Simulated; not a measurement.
The starting structures come from a database of crystals and need not be the phases stable at ambient conditions.

 Where the default PAW files enter, the runs use the earlier of the program's two default sets.

Here is the system:

```
CdS
1.0
    3.89368     0.00000     0.00000
    0.00000     3.89368     0.00000
    1.94684    -1.94684     2.75325
Cd S
1 1
Direct
  0.00000   0.00000   0.00000
  0.50000   0.50000   0.00000
```

Space group of this cell: Fm-3m, rock salt. The cell is taken as given; by r2SCAN its mean pressure is -2.2 GPa.

Computed with r2SCAN (plane waves, PAW).

The current runs along the normal of the first two printed vectors; no spin-orbit coupling. Scaled by the factor s: the length along the current (ions clamped). The meshes follow the cell: 12×12×12 and 8×8 across at s = 0.97, 12×12×12 and 8×8 across at s = 1.00, 10×10×10 and 8×8 across at s = 1.03.

```json
[
 {"s": "0.97", "mean pressure (GPa)": "0.3", "slowest mid-gap decay constant κ (1/Å)": "?"},
 {"s": "1.00", "mean pressure (GPa)": "-2.2", "slowest mid-gap decay constant κ (1/Å)": "0.129"},
 {"s": "1.03", "mean pressure (GPa)": "-4.0", "slowest mid-gap decay constant κ (1/Å)": "0.120"}
]
```

Take the slope of the slowest mid-gap decay constant κ against ln s from the two given rows, extrapolate to s = 0.97, and say what the run there gives.

Slope = (0.120 − 0.129) / ln 1.03 = -0.304 1/Å. The line gives 0.129 + (-0.304) × ln 0.97 = 0.138 1/Å. The run gives 0.127 1/Å, 0.011 1/Å under the line, 122 % of the predicted step.
